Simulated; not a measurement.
A computed series for KMgH3: pressure series

The parent structure is KMgH$_{3}$ in the cubic perovskite structure (space group Pm-3m, No. 221; a = 3.976 Å).

Cell and atoms are relaxed at each pressure.

Calculations: PBEsol, PAW, 420 eV (no spin-orbit coupling), earlier PAW set.

```
change             electron mass  band gap    gap character
----------------  --------------  --------  ---------------
base              0.35 mₑ (at R)   2.37 eV  indirect, X → R
pressure −2 GPa   0.34 mₑ (at R)   2.17 eV  indirect, X → R
pressure −1 GPa   0.35 mₑ (at R)   2.27 eV  indirect, X → R
pressure 3 GPa    0.36 mₑ (at R)   2.61 eV  indirect, X → R
pressure 7 GPa    0.36 mₑ (at R)   2.89 eV  indirect, X → R
pressure 15 GPa   0.37 mₑ (at R)   3.35 eV  indirect, X → R
pressure 30 GPa                –   3.64 eV  indirect, X → M
pressure 50 GPa                –   3.72 eV  indirect, X → M
pressure 75 GPa   0.38 mₑ (at M)   3.81 eV  indirect, X → M
pressure 100 GPa  0.37 mₑ (at M)   3.89 eV  indirect, X → M
```

Load acts through the strain it causes; cell and atoms are relaxed under it. Masses are band curvatures over ±0.01 Å⁻¹ around the edge. No phonon test of stability was made. No other phases were tried under pressure. Many cubic perovskites are stable only at high temperature; tilts and polar distortions were not tested.
